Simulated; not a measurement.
Base system: Mg2Si (space group Fm-3m, No. 225; a = 6.338 Å).

All numbers come from r2SCAN, PAW, 500 eV (without spin-orbit coupling).

One change was made to it. Results:

```
quantity                base    after
-------------------  -------  -------
lattice parameter a  6.338 Å  5.848 Å
band gap             0.45 eV  0.10 eV
smallest direct gap  2.48 eV  2.46 eV
```

Task: What was done to the base?
A) pressure −2 GPa
B) pressure 22.5 GPa
C) pressure −1 GPa
D) pressure 4.5 GPa
E) pressure 9 GPa

Result: B, pressure 22.5 GPa. For comparison, the band gap in the other runs: pressure 4.5 GPa gives 0.37 eV; pressure −2 GPa gives 0.49 eV; pressure 9 GPa gives 0.29 eV; pressure −1 GPa gives 0.47 eV.

Load acts through the strain it causes; cell and atoms are relaxed under it. Stability against distortions was not tested. Competing high-pressure phases were not computed. A zero or small gap of Mg2Si under pressure 22.5 GPa and Mg2Si under pressure 9 GPa can be the functional's error rather than a property of the material.
